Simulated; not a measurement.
**A computed series for As: stacking variants**

Take As in the A7 type structure (space group R-3m, No. 166) as the base.

```xyz
2
Lattice="1.8805 1.0857 3.5778 -1.8805 1.0857 3.5778 0.0000 -2.1714 3.5778" Properties=species:S:1:pos:R:3 pbc="T T T"
As     0.0000     0.0000     2.4258
As     0.0000     0.0000     8.3078
```

Each stacking is fully relaxed; shifts [u, v] are in units of the layer's in-plane vectors (at 120° in hexagonal layers), while a₁, a₂ are such vectors taken at 60°.

Method: r2SCAN+rVV10, PAW, cutoff 500 eV, without spin-orbit coupling.

Candidates:
(a) two layers a cell, second shifted by (a₁+a₂)/3, start P-3m1
(b) two layers a cell, second turned by 180° and shifted by [0, 0], start P6_3mc
(c) one layer a cell, next layer shifted by (a₁+a₂)/3, start R-3m

Before the change:

Band gap: zero

### Question
Order them by band gap, highest first.

### Answer
(c) one layer a cell, next layer shifted by (a₁+a₂)/3, start R-3m (0.93 eV), (a) two layers a cell, second shifted by (a₁+a₂)/3, start P-3m1 (0.33 eV), (b) two layers a cell, second turned by 180° and shifted by [0, 0], start P6_3mc (zero)

Relaxations keep the symmetry of their start, so a distortion to a lower symmetry or another phase is not found.
